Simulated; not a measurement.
# Thickness series in Y

The reference is Y in the hcp (Mg type) structure (space group P6_3/mmc, No. 194).

```yaml
crystal:
  lattice:
    - [3.65568, 0.00000, 0.00000]
    - [-1.82784, 3.16591, 0.00000]
    - [0.00000, 0.00000, 5.67880]
  atoms:
    - { symbol: Y, position: [0.33333, 0.66667, 0.75000] }
    - { symbol: Y, position: [0.66667, 0.33333, 0.25000] }
```

Cartesian axes are those of the cell as printed.

Free-standing slabs (1 atom(s) a layer) normal to the z axis with 15 Å of vacuum; in-plane cell held at bulk.

The values are results of PBE (PAW; 420 eV plane waves; no spin-orbit coupling), earlier PAW set, not measurements.

Notes on the quantities. excess energy per area of both faces: slab less bulk energy over the cell's area: twice a surface energy; uncertain by up to 0.10 J/m²; layer's space group: with vacuum.

| change | excess energy per area of both faces | thickness between the outermost nuclei | layer's space group |
|---|---|---|---|
| 1 layer | – | – | P6/mmm (No. 191) |
| 2 layers | 1.87 J/m² | 2.64 Å | P-3m1 (No. 164) |
| 3 layers | 1.98 J/m² | 5.54 Å | P-6m2 (No. 187) |
| 4 layers | 2.02 J/m² | 8.43 Å | P-3m1 (No. 164) |
| 5 layers | 2.0 J/m² | 11.26 Å | P-6m2 (No. 187) |
| 6 layers | 2.0 J/m² | 14.10 Å | P-3m1 (No. 164) |
| 7 layers | 2.0 J/m² | 16.95 Å | P-6m2 (No. 187) |

The excess energy carries the mismatch between the slab's and the bulk's meshes. Stability against distortions was not tested. All final runs are without spin polarisation.
